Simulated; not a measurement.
Base system: Mg in the hcp (Mg type) structure (space group P6_3/mmc, No. 194).

```yaml
crystal:
  lattice:
    - [3.18642, 0.00000, 0.00000]
    - [-1.59321, 2.75952, 0.00000]
    - [0.00000, 0.00000, 5.22378]
  atoms:
    - { symbol: Mg, position: [0.66667, 0.33333, 0.75000] }
    - { symbol: Mg, position: [0.33333, 0.66667, 0.25000] }
```

Method: PBE, PAW, 420 eV (no spin-orbit coupling).

One change was made to it. Results:

The shortest interatomic distance decreases by 0.257 Å, from 3.186 Å to 2.929 Å.

Q: Name the change that was made.
A) pressure 4.5 GPa
B) pressure 15 GPa
C) pressure 30 GPa

A: B, pressure 15 GPa. For comparison, the shortest interatomic distance in the other runs: pressure 4.5 GPa gives 3.083 Å; pressure 30 GPa gives 2.798 Å.

Load acts through the strain it causes; cell and atoms are relaxed under it. Stability against distortions was not tested. No other phases were tried under pressure.
